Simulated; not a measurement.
## Rock-salt BeTe (model structure)

These are PBE-D3(BJ) (plane waves, PAW) values and carry that method's errors.

Run with plane-wave cutoff 500 eV, 14×14×14 k mesh, Fermi–Dirac smearing 0.05 eV, scalar-relativistic PAW data made under PBE.

Cell (relaxed at this level):

BeTe is taken in the cubic space group Fm-3m (No. 225), the rock salt structure, Pearson symbol cF8. Conventional cell: a = 5.275 Å, b = 5.275 Å, c = 5.275 Å, α = 90.00°, β = 90.00°, γ = 90.00°. Be on 4a sees 6 Te at 2.637 Å (octahedral). Te on 4b has 6 Be at 2.637 Å (octahedral). (Neighbours: up to the widest gap in distance over summed covalent radii, below 1.35, at either atom; cation-cation and far metal-metal contacts left out.)
(The calculation used a cell of 2 atoms; values per cell refer to that cell.)

For rock-salt BeTe (model structure), the band gap is none.

Note: the relaxation could raise the start's symmetry but not lower it, so the cell can be a saddle point.

Spin–orbit coupling is not included.

Computed values are for the static lattice.

Cost on a shared machine: about 11 core-seconds (a rough figure).

A model structure was made by putting elements into a prototype or built by hand; it is no filed structure, need not be a known phase, and can be a saddle point held by its symmetry.

The program is an electronic-structure code.
